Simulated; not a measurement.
Consider PbTe in the rock salt structure (space group Fm-3m, No. 225; a = 6.442 Å).

The change: cell and atoms relaxed at a pressure of 3 GPa.

Levels (PAW): PBEsol (420 eV, scalar-relativistic without spin-orbit coupling); r2SCAN (500 eV, spin-orbit coupling left out); HSE06 (420 eV, scalar-relativistic without spin-orbit coupling).

One geometry, relaxed with PBEsol, under each level:

Notes on the quantities. electron mass: principal values; hole mass: principal values.

```tsv
level	band gap	lowest conduction level above the VBM at special points	electron mass	hole mass	pressure
PBEsol	0.51 eV	L 0.51 eV; W 1.54 eV; X 2.89 eV; U 3.55 eV	0.096, 0.096, 0.22 mₑ (at L)	0.057, 0.057, 0.29 mₑ (at L)	2.99 GPa
r2SCAN	0.85 eV	L 0.85 eV; W 1.76 eV; X 3.23 eV; U 3.85 eV	0.11, 0.11, 0.29 mₑ (at L)	0.058, 0.058, 0.43 mₑ (at L)	5.32 GPa
HSE06	0.92 eV	L 0.92 eV; W 1.96 eV; X 3.32 eV; Γ 4.75 eV	–	–	–
```

Single points use the geometry relaxed with PBEsol. Their cutoffs differ, which shifts pressures a little. HSE06 was sampled on its mesh, a few special points and the semilocal edge points, so its gap is an upper bound. With Pb and Te present, leaving out spin-orbit coupling can change the band edges. Load acts through the strain it causes; cell and atoms are relaxed under it. Masses are band curvatures over ±0.01 Å⁻¹ around the edge. Stability against distortions was not tested.
